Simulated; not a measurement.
A 16-atom cell of (Ga,In)P started in the wurtzite structure, site fractions Ga 0.750, In 0.250, short-range order -0.11 among the nearest mixed sites of the first mixed sublattice (0 is random, a negative value favours unlike neighbours), space group Pmc2_1 at the end, an ordered arrangement that its symmetry holds. The mixed sublattice has 8 sites.

The mixing enthalpy is taken against the end members in the wurtzite type (which need not be the stable form of GaP and InP), relaxed in the same cell and mesh.

All values below come from PBE (plane waves to 420 eV, PAW). Scalar-relativistic, without spin–orbit coupling; PBE gaps are too small against experiment. Its k-point mesh 3×4×4, Fermi–Dirac width 0.01 eV.

```tsv
cell	energy at zero smearing (eV)
GaP	-36316.305
InP	-50831.959
Ga3InP4	-39945.033
```

Q: Work out the mixing enthalpy per mixed site and the interaction parameter Ω of a regular solution.

A: With x = 2/8 of the second end member, ΔH = [-39945.033 − 6/8 × (-36316.305) − 2/8 × (-50831.959)] / 8 = 23.2 meV against the separate end members. Ω = ΔH / x(1 − x) = 124 meV.
